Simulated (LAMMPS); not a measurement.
Quenches at 1e+12 K/s across the composition of Au (fcc) with a share x of Au sites Pd; each row starts from its own melt temperature.

Method: classical MD, pair style eam, the elements' _u3.eam files (universal-3 set of Foiles, Baskes and Daw) (LAMMPS).

| x | density | state |
|---|---|---|
| 0.25 | 17.5 g/cm³ (one sample) | crystallised |
| 0.5 | 15.7 g/cm³ (one sample) | crystallised |
| 0.75 | 13.9 g/cm³ (one sample) | crystallised |

Caution: the cell keeps the atom count and shape of the starting crystal, which eases freezing.
